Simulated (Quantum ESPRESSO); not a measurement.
# How a calculation on BN (P6_3/mmc, 8 atoms in the cell) responds to its settings

```
BN
1.0
    2.32166     0.00000     0.00000
   -1.16083     2.01062     0.00000
    0.00000     0.00000    10.02710
B N
4 4
Direct
  0.33333   0.66667   0.17100
  0.66667   0.33333   0.67100
  0.66667   0.33333   0.82900
  0.33333   0.66667   0.32900
  0.33333   0.66667   0.60160
  0.66667   0.33333   0.10160
  0.66667   0.33333   0.39840
  0.33333   0.66667   0.89840
```

Base run A: PBEsol, GBRV 1.5 ultrasoft (PBESOL) pseudopotentials in Quantum ESPRESSO 7.5, self-consistent single point.

Its settings: ecutwfc = 40 Ry; ecutrho = 200 Ry; occupations = smearing; smearing = marzari-vanderbilt; degauss = 0.0073499 Ry; potentials = {B: b_pbesol_v1.4.uspp.F.UPF, N: n_pbesol_v1.2.uspp.F.UPF}; K_POINTS = automatic 16 16 4 0 0 0; conv_thr = 1e-09 Ry; mixing_beta = 0.5.

The starting cell was generated: these elements placed on a structure prototype, without a prior relaxation; it need not be a known phase or ordering of this composition. Its lattice was rescaled by a random factor within 2.5 % of one. In the base run, with a pressure of about 58 GPa the cell is away from its equilibrium volume at this level. In the base run, forces exceed 1 eV/Å. The run gives no clean gap (levels at the Fermi energy touch, overlap or are partly filled at this smearing), which alone does not show that the compound is a metal.

```csv
run,change,pressure (GPa),largest force (eV/Å)
A,base,58.40,7.301
B,"pseudopotentials: {B: b_pbesol_v1.4.uspp.F.UPF, N: n_pbesol_v1.2.uspp.F.UPF} → {B: b_lda_v1.4.uspp.F.UPF, N: n_lda_v1.2.uspp.F.UPF} [LDA (PZ)]",50.76,7.484
C,"pseudopotentials: {B: b_pbesol_v1.4.uspp.F.UPF, N: n_pbesol_v1.2.uspp.F.UPF} → {B: b_pbe_v1.4.uspp.F.UPF, N: n_pbe_v1.2.uspp.F.UPF} [PBE]",64.47,7.247
D,"pseudopotentials: {B: b_pbesol_v1.4.uspp.F.UPF, N: n_pbesol_v1.2.uspp.F.UPF} → {B: b_pbe_v1.4.uspp.F.UPF, N: n_pbe_v1.2.uspp.F.UPF}; input_dft: default → rpbe [RPBE]",67.64,7.251
E,"pseudopotentials: {B: b_pbesol_v1.4.uspp.F.UPF, N: n_pbesol_v1.2.uspp.F.UPF} → {B: b_pbe_v1.4.uspp.F.UPF, N: n_pbe_v1.2.uspp.F.UPF}; input_dft: default → revpbe [revPBE]",66.75,7.250
F,"pseudopotentials: {B: b_pbesol_v1.4.uspp.F.UPF, N: n_pbesol_v1.2.uspp.F.UPF} → {B: b_pbe_v1.4.uspp.F.UPF, N: n_pbe_v1.2.uspp.F.UPF}; input_dft: default → blyp [BLYP]",75.15,7.336
G,"pseudopotentials: {B: b_pbesol_v1.4.uspp.F.UPF, N: n_pbesol_v1.2.uspp.F.UPF} → {B: b_pbe_v1.4.uspp.F.UPF, N: n_pbe_v1.2.uspp.F.UPF}; input_dft: default → wc [Wu-Cohen GGA]",59.02,7.228
H,"pseudopotentials: {B: b_pbesol_v1.4.uspp.F.UPF, N: n_pbesol_v1.2.uspp.F.UPF} → {B: b_pbe_v1.4.uspp.F.UPF, N: n_pbe_v1.2.uspp.F.UPF}; input_dft: default → pw91 [PW91]",64.63,7.277
I,"pseudopotentials: {B: b_pbesol_v1.4.uspp.F.UPF, N: n_pbesol_v1.2.uspp.F.UPF} → {B: b_pbe_v1.4.uspp.F.UPF, N: n_pbe_v1.2.uspp.F.UPF}; input_dft: default → vdw-df2 [vdW-DF2]",80.74,7.309
J,"pseudopotentials: {B: b_pbesol_v1.4.uspp.F.UPF, N: n_pbesol_v1.2.uspp.F.UPF} → {B: b_pbe_v1.4.uspp.F.UPF, N: n_pbe_v1.2.uspp.F.UPF}; input_dft: default → vdw-df-cx [vdW-DF-cx]",60.76,7.142
K,"pseudopotentials: {B: b_pbesol_v1.4.uspp.F.UPF, N: n_pbesol_v1.2.uspp.F.UPF} → {B: b_pbe_v1.4.uspp.F.UPF, N: n_pbe_v1.2.uspp.F.UPF}; input_dft: default → rvv10 [rVV10]",71.15,7.239
```

Run I against A: The pressure goes from 58.40 to 80.74 GPa and the largest force moves little (7.301 to 7.309 eV/Å).

Run J against A: The pressure goes from 58.40 to 60.76 GPa and the largest force goes from 7.301 to 7.142 eV/Å.
